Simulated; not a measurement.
Bond-angle distributions (per cent of the angles at each element, bins of 10°) of a relaxed model of amorphous B$_{40}$C$_{8}$H$_{24}$ at 1.45 g/cm³. Level of theory: PBE, scalar-relativistic without spin-orbit coupling (plane waves to 420 eV, PAW).

The cell was made by melting and quenching with the CHGNet potential and then relaxed with DFT. The hot cell started wider than the set density and was brought back towards it in steps. It is the lowest in DFT energy of 2 quenches. It is a model cell: composition and starting density were chosen by hand, and all elements were melted together. No dispersion term was used. Its density started from a set value of 1.45 and ended at 1.45 g/cm³. The quench (nominally 880 K/ps over its main leg) was far faster than any real one, so the model tends to hold more defects than a real film. A cell of this size samples the disorder only roughly. The volume was held where the preparation left it, at a PBE pressure of -1.5 GPa (tension). Stress components on the final sampling reach 2.4 GPa. On a 2×2×2 Γ-centred mesh force components of up to 0.16 eV/Å stay, since the relaxation ran on one k-point at (1/4, 1/4, 1/4).

Bonds are counted up to B-B 2.08 Å, B-C 1.96 Å, B-H 1.42 Å, C-C 1.66 Å, C-H 1.32 Å, H-H 0.90 Å.

| angle (°) | at B | at C |
|---|---|---|
| 50-60 | 17 | 0 |
| 60-70 | 11 | 15 |
| 70-80 | 2 | 4 |
| 80-90 | 2 | 0 |
| 90-100 | 6 | 11 |
| 100-110 | 17 | 15 |
| 110-120 | 18 | 30 |
| 120-130 | 14 | 17 |
| 130-140 | 6 | 6 |
| 140-150 | 3 | 4 |
| 150-160 | 1 | 0 |
| 160-170 | 2 | 0 |
| 170-180 | 0 | 0 |

They go with these counts of neighbours within the cut-offs, cation contacts included: B mean 5.4, most often 6; C mean 4.1, most often 5.
